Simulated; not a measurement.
## A slab of composition Al8(H2O5)3 (29 atoms a cell, 10.1 Å from the lowest to the highest atom), a constructed model, named by its composition alone, at the in-plane lattice given

The numbers are results of PBE (plane waves to 420 eV, PAW), not measurements.

Model: 29-atom slab, 6x6x1 mesh, Fermi-Dirac 0.025 eV, dipole correction, all atoms relaxed; start symmetry kept, larger cells not searched; no spin, no spin-orbit, no U.

End structure:

```yaml
crystal:
  lattice:
    - [4.80503, 0.00000, 0.00000]
    - [-2.40251, 4.16128, 0.00000]
    - [0.00000, 0.00000, 28.00000]
  atoms:
    - { symbol: Al, position: [0.33333, 0.66667, 0.35399] }
    - { symbol: Al, position: [0.66667, 0.33333, 0.42820] }
    - { symbol: Al, position: [0.33333, 0.66667, 0.44713] }
    - { symbol: Al, position: [0.00000, 0.00000, 0.36402] }
    - { symbol: Al, position: [0.00000, 0.00000, 0.50587] }
    - { symbol: Al, position: [0.33333, 0.66667, 0.58898] }
    - { symbol: Al, position: [0.00000, 0.00000, 0.59902] }
    - { symbol: Al, position: [0.66667, 0.33333, 0.52481] }
    - { symbol: O, position: [0.67573, 0.96349, 0.31829] }
    - { symbol: O, position: [0.03651, 0.71224, 0.31829] }
    - { symbol: O, position: [0.28776, 0.32427, 0.31829] }
    - { symbol: O, position: [0.36057, 0.33333, 0.47650] }
    - { symbol: O, position: [0.64274, 0.66604, 0.39802] }
    - { symbol: O, position: [0.66667, 0.02723, 0.47650] }
    - { symbol: O, position: [0.33396, 0.97670, 0.39802] }
    - { symbol: O, position: [0.97277, 0.63943, 0.47650] }
    - { symbol: O, position: [0.02330, 0.35726, 0.39802] }
    - { symbol: O, position: [0.04557, 0.70318, 0.63471] }
    - { symbol: O, position: [0.31003, 0.00063, 0.55498] }
    - { symbol: O, position: [0.29682, 0.34240, 0.63471] }
    - { symbol: O, position: [0.99937, 0.30940, 0.55498] }
    - { symbol: O, position: [0.65760, 0.95443, 0.63471] }
    - { symbol: O, position: [0.69060, 0.68997, 0.55498] }
    - { symbol: H, position: [0.69517, 0.82127, 0.29539] }
    - { symbol: H, position: [0.17873, 0.87390, 0.29539] }
    - { symbol: H, position: [0.12610, 0.30483, 0.29539] }
    - { symbol: H, position: [0.20723, 0.84539, 0.65761] }
    - { symbol: H, position: [0.15461, 0.36184, 0.65761] }
    - { symbol: H, position: [0.63816, 0.79277, 0.65761] }
```

```json
{
  "gap_of_the_slab_on_its_k_mesh": "4.86 eV",
  "highest_filled_level_below_the_top_vacuum_level": "5.88 eV",
  "cost": "around 15 core-minutes (rough)"
}
```
